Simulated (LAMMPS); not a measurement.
Melts of SiC (zinc blende) cooled to 300 K at several rates.

Method: classical MD, pair style tersoff, file SiC_Erhart-Albe.tersoff, run in LAMMPS.

```csv
cooling rate (K/s),energy above the crystal,state,density,coordination number of C by Si,rough cost
3e+12,0.497 eV/atom,glass,2.31 g/cm³ (one sample),2.04 (counted to 2.42 Å),50 core-minutes
1e+13,0.513 eV/atom,glass,2.32 g/cm³ (one sample),2.02 (counted to 2.42 Å),11 core-minutes
1e+14,0.551 eV/atom,glass,2.24 g/cm³ (one sample),1.93 (counted to 2.42 Å),3 core-minutes
```

Costs are rough and include melting and analysis.

Caution: at ambient pressure real SiC sublimes or decomposes before or as it melts, so this liquid is the model's.
